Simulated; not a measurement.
DFT, LDA, plane waves, the program's default PAW files: TlS, long cell, atoms displaced (from the phase in space group 221, mp-10632) (S16Tl16), 32 atoms. Basis and mesh were picked for this test and aren't claimed converged.

- cell = 3.60, 3.60, 57.53 Å; 90, 90, 90°
- distance to the nearest atom = 3.00 to 3.10 Å
- task = single point
- k mesh = 4×4×1
- hamiltonian.xc = lda
- kind of files = paw
- scf.occupations.method = fermi_dirac
- scf.occupations.width = 0.05 eV
- output.forces = true
- binding of workers (--pin) = off
- k-point pools (--kpoint-pools) = 1
- memory maximum (--max-ram) = 8GiB
- accuracy = medium (default)
- basis.precision = auto (default)
- basis.xc_grid = 1 (default)
- scf.eigensolver.kind = auto (default)
- scf.convergence.dr2_threshold = 7.43787e-07 (default)
- scf.lower_state_search = light (default)
- k-points after symmetry = 10
- bands at the start = 184
- electrons = 304
- plane waves at Γ = 14441
- cutoff (eV) = 420
- FFT grid = 25×25×400
- symmetry operations = 1

Settings of this run: scf.mixing.algorithm = auto, scf.mixing.preconditioner = resta, scf.algorithm = auto; 4 threads.

```
iteration  dr2 (eV)    Hψ
---------  --------  ----
1           4.59e-1  6291
2            1.93e2  3775
3            2.64e4  7267
4            6.01e2  4177
5            3.27e3  3435
6            9.54e2  3596
7            1.13e2  3138
8            5.84e1  2078
9            3.47e0  2150
10           2.04e1  1806
11           9.28e0  1706
12           3.11e0  1674
13          8.61e-1  1718
14          1.04e-1  1812
…                 …     …
30          6.10e-3  1674
31          6.43e-3  1674
32          1.98e-3  1674
33          2.65e-3  1674
34          6.90e-2  1674
35          1.23e-3  1674
36          5.23e-4  1674
37          9.47e-5  1802
…                 …     …
51          2.12e-5  1674
52          1.03e-5  1674
53          4.81e-6  1674
54          7.07e-6  1674
55          1.02e-6  1674
56          3.14e-6  1674
57          7.97e-6  1674
58          5.92e-7  4969
```

It converged after 58 SCF iterations.

Q: The cycle is slow. Which setting should be changed?

A: This is not unique; one that fits is scf.mixing.preconditioner = auto (default) (7 SCF iterations) or scf.mixing.preconditioner = ldos (8 SCF iterations), all else kept. The other changes of this size gave: scf.mixing.preconditioner = kerker (13); scf.mixing.preconditioner = kerker_dos (16); scf.mixing.preconditioner = local_kerker (38); scf.mixing.preconditioner = none (58). In that run the program took: scf.mixing.algorithm MSR1, scf.eigensolver.kind band_cg, --slots 4. The first change moves the result by: energy under 0.001 meV/atom, forces (largest component) 0.34 meV/Å. Counts are of single runs.

Keys are those of the program.
